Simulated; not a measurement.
Base system: Ag in the fcc (Cu type) structure (space group Fm-3m, No. 225; a = 4.054 Å).

Structures relaxed with PBEsol, no spin-orbit coupling.

Base:

Simulated powder pattern, Cu Kα1, λ = 1.54056 Å (kinematic, ideal powder, no thermal factors, no anomalous dispersion; the 10 strongest lines at most, above 2 %, up to 2θ = 90°):

```csv
2θ (°),I/Imax (%),hkl
38.42,100,(111)
44.66,48,(200)
65.01,30,(220)
78.12,34,(311)
82.32,10,(222)
```

One thing is altered: Ru takes the place of Ag on all its sites; the structure is relaxed again.

After the change:

Simulated powder pattern, Cu Kα1, λ = 1.54056 Å (kinematic, ideal powder, no thermal factors, no anomalous dispersion; the 10 strongest lines at most, above 2 %, up to 2θ = 90°):

| 2θ (°) | d (Å) | I/Imax (%) | hkl |
|---|---|---|---|
| 41.47 | 2.176 | 100 | (111) |
| 48.26 | 1.884 | 47 | (200) |
| 70.63 | 1.332 | 29 | (220) |
| 85.36 | 1.136 | 36 | (311) |

The indices refer to each structure's own conventional cell; one index is shown for lines that coincide.

No phonon test of stability was made. The final runs are not spin-polarised. This is not the structure that Ru has at room temperature and ambient pressure.
